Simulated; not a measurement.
Fault energy of cubic ZnSe on sliding a {111} shuffle plane along <112>

Cell of 6 layers at fixed height, atoms free along the normal alone. Materials are held in the type named, stable or not.

Computed with PBE (plane waves to 420 eV, PAW). No spin–orbit coupling; PBE gaps are too small against experiment.

```json
[
 {"slide (a/6<112>)": "0.2", "γ (mJ/m²)": "63"},
 {"slide (a/6<112>)": "0.4", "γ (mJ/m²)": "236"},
 {"slide (a/6<112>)": "0.5", "γ (mJ/m²)": "352"},
 {"slide (a/6<112>)": "0.6", "γ (mJ/m²)": "476"},
 {"slide (a/6<112>)": "0.8", "γ (mJ/m²)": "680"},
 {"slide (a/6<112>)": "1.25", "γ (mJ/m²)": "722"},
 {"slide (a/6<112>)": "1.5", "γ (mJ/m²)": "789"},
 {"slide (a/6<112>)": "1.75", "γ (mJ/m²)": "969"}
]
```
